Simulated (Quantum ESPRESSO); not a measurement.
Worked example: self-consistent single point of Ge4Ir (P3_121, 15 atoms in the cell) in Quantum ESPRESSO.

Method: PBEsol, PSlibrary PAW (PBE) pseudopotentials (plane waves; Quantum ESPRESSO 7.5).

```
CELL_PARAMETERS angstrom
      6.23473     0.00000     0.00000
     -3.11736     5.39944     0.00000
      0.00000     0.00000     7.79996
ATOMIC_POSITIONS crystal
  Ge 0.00000 0.61598 0.66667
  Ge 0.38402 0.38402 0.00000
  Ge 0.61598 0.00000 0.33333
  Ge 0.00000 0.07452 0.66667
  Ge 0.92548 0.92548 0.00000
  Ge 0.07452 0.00000 0.33333
  Ge 0.78043 0.26152 0.88278
  Ge 0.73848 0.51891 0.21611
  Ge 0.48109 0.21957 0.54945
  Ge 0.26152 0.78043 0.11722
  Ge 0.51891 0.73848 0.78389
  Ge 0.21957 0.48109 0.45055
  Ir 0.68300 0.68300 0.50000
  Ir 0.31700 0.00000 0.83333
  Ir 0.00000 0.31700 0.16667
```

Reference input (self-consistent single point, DFT, PBEsol, plane waves, PSlibrary PAW (PBE) pseudopotentials): ecutwfc = 35 Ry; ecutrho = 350 Ry; occupations = smearing; smearing = cold; degauss = 0.0099958 Ry; input_dft = pbesol; potentials = {Ge: Ge.pbe-n-kjpaw_psl.1.0.0.UPF, Ir: Ir.pbe-n-kjpaw_psl.1.0.0.UPF}; K_POINTS = automatic 5 5 4 0 0 0; conv_thr = 1e-10 Ry. This run's input differs from it in these lines:

```diff
@@ -22,3 +22,3 @@
 &ELECTRONS
-    conv_thr = 1.0d-10
+    conv_thr = 1.0d-4
 /
```

Output, abridged:

```
     Self-consistent Calculation

     iteration #  1     ecut=    35.00 Ry     beta= 0.70

     Threshold (ethr) on eigenvalues was too large:
     Diagonalizing with lowered threshold

     total energy              =   -4067.62566782 Ry
     estimated scf accuracy    <       0.59442033 Ry

     iteration #  2     ecut=    35.00 Ry     beta= 0.70

     total energy              =   -4067.28535958 Ry
     estimated scf accuracy    <       4.39104014 Ry

     iteration #  3     ecut=    35.00 Ry     beta= 0.70

     total energy              =   -4067.93513570 Ry
     estimated scf accuracy    <       0.00800038 Ry

   [... 3 blocks of this kind left out ...]

     iteration #  7     ecut=    35.00 Ry     beta= 0.70
     c_bands:  1 eigenvalues not converged

     total energy              =   -4067.94480604 Ry
     estimated scf accuracy    <       0.00010501 Ry

     iteration #  8     ecut=    35.00 Ry     beta= 0.70
     End of self-consistent calculation

     the Fermi energy is     9.4525 ev

!    total energy              =   -4067.94477235 Ry
     estimated scf accuracy    <       0.00004102 Ry
     smearing contrib. (-TS)   =      -0.00011020 Ry
     internal energy E=F+TS    =   -4067.94466215 Ry

     convergence has been achieved in   8 iterations

     Forces acting on atoms (cartesian axes, Ry/au):

     atom    1 type  1   force =    -0.00049252    0.00085307   -0.00000000
     atom    2 type  1   force =    -0.00049252   -0.00085307    0.00000000
     atom    3 type  1   force =     0.00098504    0.00000000    0.00000000
     atom    4 type  1   force =    -0.00369550    0.00640079   -0.00000000
     atom    5 type  1   force =    -0.00369550   -0.00640079   -0.00000000
   [... lines left out ...]
     Total force =     0.016593     Total SCF correction =     0.004895
   [... lines left out ...]
     SCF correction compared to forces is large: reduce conv_thr to get better values

          total   stress  (Ry/bohr**3)                   (kbar)     P=       -9.12
  -0.00006779   0.00000000  -0.00000000           -9.97        0.00       -0.00
   0.00000000  -0.00006779  -0.00000000            0.00       -9.97       -0.00
  -0.00000000  -0.00000000  -0.00005036           -0.00       -0.00       -7.41

   JOB DONE.
```

The run converged in 8 iterations. Against the reference run the free energy stays essentially unchanged (within 1 meV/atom), the pressure goes from -0.46 to -0.91 GPa and the largest force moves little (0.185 to 0.190 eV/Å). The full log also holds: “SCF correction compared to forces is large: reduce conv_thr to get better values”.

The starting cell comes from a database of computed structures (which also holds hypothetical and non-ambient phases and stackings), without a prior relaxation at this level. Spin-orbit coupling is off. Spin polarisation is off.

Cost on one core of a shared machine: roughly 3 min.
